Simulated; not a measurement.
Start of a relaxation of BP-ML on WSe2 (WSe2 trigonal-prismatic (1H); BP-ML is planar boron phosphide; facing B atop Se, held by symmetry; BP-ML a predicted or substrate-bound sheet, here free; layers strained to one cell):

```
CELL_PARAMETERS angstrom
      3.28548     0.00000     0.00000
     -1.64274     2.84531     0.00000
      0.00000     0.00000    24.71000
ATOMIC_POSITIONS crystal
  Se 0.66667 0.33333 0.36423
  W  0.33333 0.66667 0.43221
  Se 0.66667 0.33333 0.50020
  B  0.66667 0.33333 0.63577
  P  0.00000 0.00000 0.63577
```

Calculation: PBE+D3(BJ) (plane waves to 420 eV, PAW). Spin–orbit coupling is left out. Its k-point mesh 12×12×1, Fermi–Dirac width 0.01 eV. A dipole correction is on.

Held fixed: the whole cell; free forces relaxed under 0.012 eV/Å.

Question: What does it relax into, and how much energy is released?

Answer: The energy falls by 0.010 eV, and the end has space group P3m1, which the start had and the run cannot lower; the largest move of an atom within the cell is 0.126 Å (P5).

```
CELL_PARAMETERS angstrom
      3.28548     0.00000     0.00000
     -1.64274     2.84531     0.00000
      0.00000     0.00000    24.71000
ATOMIC_POSITIONS crystal
  Se 0.66667 0.33333 0.36069
  W  0.33333 0.66667 0.42885
  Se 0.66667 0.33333 0.49695
  B  0.66667 0.33333 0.64084
  P  0.00000 0.00000 0.64086
```
